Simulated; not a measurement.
Step 3 of the relaxation of C interstitial started as a split pair with Si in silicon, charge 0: positions (Å) and forces (eV/Å). Calculation: PBE, PAW (plane waves to 420 eV). 2×2×2 shifted k-points, no spin polarisation. The relaxation began from host sites, with small random moves. Other starts of this defect can end lower.

```
65
Lattice="10.9400 0.0000 0.0000 0.0000 10.9400 0.0000 0.0000 0.0000 10.9400" Properties=species:S:1:pos:R:3:forces:R:3 pbc="T T T"
Si     0.0314     2.6144     2.6086   -0.0643   -0.0492   -0.0256
Si     1.5854     1.2593     1.2526    0.0471   -0.1583   -0.1489
Si     1.3382     4.0495     4.0450    0.1038    0.0304    0.0274
Si     2.8017    -0.0125     2.7849   -0.0205    0.0655    0.0514
Si     2.8030     2.7913    -0.0189   -0.0314    0.0240    0.0475
Si     4.1226     1.3802     4.1302   -0.0238   -0.0189    0.0164
Si     4.1198     4.1321     1.3778   -0.0166    0.0162   -0.0078
Si    -0.0090    -0.0011     5.4688    0.0039    0.0065   -0.0009
Si     0.0077     2.7157     8.2255   -0.0097    0.0543   -0.0856
Si     1.3633     1.3590     6.8373   -0.0127   -0.0199   -0.0048
Si     1.3666     4.1010     9.5794   -0.0135    0.0166    0.0309
Si     2.7926     0.0184     8.1556    0.0116   -0.0671   -0.0735
Si     2.7145     2.7377     5.4618   -0.0022   -0.0133   -0.0076
Si     4.1222     1.3887     9.5495    0.0447    0.0355   -0.0260
Si     4.0756     4.1143     6.8236   -0.0112    0.0234   -0.0177
Si    -0.0071     5.4692    -0.0013    0.0004    0.0071   -0.0055
Si     0.0061     8.2363     2.7005    0.0072   -0.1099    0.0808
Si     1.3661     6.8413     1.3539   -0.0208    0.0022   -0.0213
Si     1.3628     9.5852     4.0935    0.0033    0.0346    0.0111
Si     2.7148     5.4668     2.7341    0.0019   -0.0040    0.0077
Si     2.8019     8.1514     0.0123    0.0062   -0.0855   -0.0521
Si     4.0795     6.8264     4.1129   -0.0212   -0.0079    0.0085
Si     4.1193     9.5511     1.3865    0.0400   -0.0348    0.0517
Si     0.0165     5.4732     5.4671   -0.1393   -0.0028   -0.0031
Si     0.0263     8.3360     8.3359   -0.0349    0.0069    0.0097
Si     1.3351     6.8979     6.8899    0.1023    0.0011   -0.0024
Si     1.5831     9.6901     9.6977    0.0625    0.1373    0.1086
Si     2.7120     5.4772     8.1974   -0.0070    0.0083    0.0051
Si     2.7144     8.2066     5.4699   -0.0288   -0.0173    0.0099
Si     4.1199     6.8057     9.5554   -0.0205   -0.0022    0.0313
Si     4.1144     9.5609     6.8092   -0.0164    0.0474   -0.0048
Si     5.4426    -0.0039     0.0001    0.0086    0.0388   -0.0241
Si     5.4652     2.7559     2.7525   -0.0186   -0.0331   -0.0278
Si     6.7905     1.3703     1.3675   -0.0346    0.0263    0.0426
Si     6.8508     4.1081     4.1068    0.0061   -0.0010    0.0034
Si     8.1017     0.0124     2.7895    0.0874   -0.0007   -0.0380
Si     8.1035     2.7942     0.0143    0.0586   -0.0364   -0.0074
Si     9.5783     1.3531     4.0730   -0.0096   -0.0228   -0.0338
Si     9.5758     4.0794     1.3543    0.0081   -0.0368   -0.0295
Si     5.4629     0.0005     5.4721   -0.0125    0.0013    0.0023
Si     5.4661     2.7629     8.1808    0.0081   -0.0338    0.0213
Si     6.8052     1.3921     6.7953    0.0235   -0.0180   -0.0105
Si     6.8084     4.1463     9.5515    0.0140   -0.0050    0.0061
Si     8.0986    -0.0175     8.1424    0.0578    0.0369    0.0336
Si     8.2250     2.7314     5.4558    0.0234    0.0393   -0.0241
Si     9.3529     1.4718     9.4629   -0.1572    0.0853   -0.0844
Si     9.5870     4.0954     6.8417    0.0244    0.0253   -0.0070
Si     5.4625     5.4696    -0.0012   -0.0187   -0.0065   -0.0015
Si     5.4675     8.1868     2.7593   -0.0016   -0.0139   -0.0114
Si     6.8006     6.7935     1.3897    0.0222    0.0032   -0.0073
Si     6.8095     9.5521     4.1476    0.0101    0.0164   -0.0047
Si     8.2219     5.4600     2.7314    0.0292   -0.0187    0.0438
Si     8.0911     8.1403    -0.0182    0.0968   -0.0031    0.0095
Si     9.5898     6.8479     4.0875    0.0273    0.0079    0.0135
Si     9.3488     9.4642     1.4568   -0.1772    0.0232    0.0218
Si     5.4685     5.4687     5.4690   -0.0043    0.0043   -0.0067
Si     5.4616     8.1855     8.1820   -0.0101    0.0121    0.0136
Si     6.8500     6.8314     6.8288    0.0085    0.0096    0.0146
Si     6.7882     9.5674     9.5670   -0.0417   -0.0232   -0.0395
Si     8.2239     5.4816     8.2066    0.0325    0.0238   -0.0684
Si     8.2271     8.2066     5.4803    0.0214   -0.0640    0.0177
Si     9.5762     6.8624     9.5850   -0.0203    0.0288    0.0376
Si     9.5760     9.5853     6.8640    0.0049    0.0307    0.0108
Si    -0.6394    -0.0076    -0.0222    0.3032   -0.0662    0.1264
C      1.1204    -0.0264     0.0349   -0.3097    0.0437   -0.0031
```

The cell's energy here lies 0.021 eV above the relaxed end, reached after 8 steps.
